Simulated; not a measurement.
Subject: the surface energy of the Mg(0001) slab, the mean of its two faces. Reaction: 7 Mg (hcp) → cell A.

A: a slab of Mg (hcp, P6₃/mmc) cut along (0001), 7 atoms, hexagonal cell of 3.19 Å (8.8 Å²), symmetry P-6m2, 15.6 Å thick under 16 Å of vacuum, in-plane vectors held at the crystal's; planes from bottom to top: Mg × 7; all atoms within 0.5 Å of the crystal's sites, so no reconstruction; spin state with PBE: run without spin.

The program with PAW potentials; structures come from PBE relaxations, nuclei static, no net charge. The program runs with its PAW set soft_1. Other levels take these structures. The lattices are those relaxed with PBE, so at other levels the solids can be strained, which adds to the spread. A dispersion term (D3(BJ), or D4 for r2SCAN) was computed beside these levels and is taken off wherever the name lacks it.

Measured surface energy, not of this face alone: 0.79 J/m² (polycrystalline surface; as tabulated in arXiv:1107.0544). It is no value for one ideal face, so it sets the scale and ranks no level.

What do the levels (PBE, LDA, PBEsol, RPBE, r2SCAN) give beside the measured value?


| Functional | computed (J/m²) | computed less measured |
|---|---|---|
| PBE | 0.53 | -0.26 |
| LDA | 0.62 | -0.17 |
| PBEsol | 0.61 | -0.18 |
| RPBE | 0.47 | -0.32 |
| r2SCAN | 0.60 | -0.19 |

The levels span 0.15 J/m², from RPBE (0.47) to LDA (0.62).
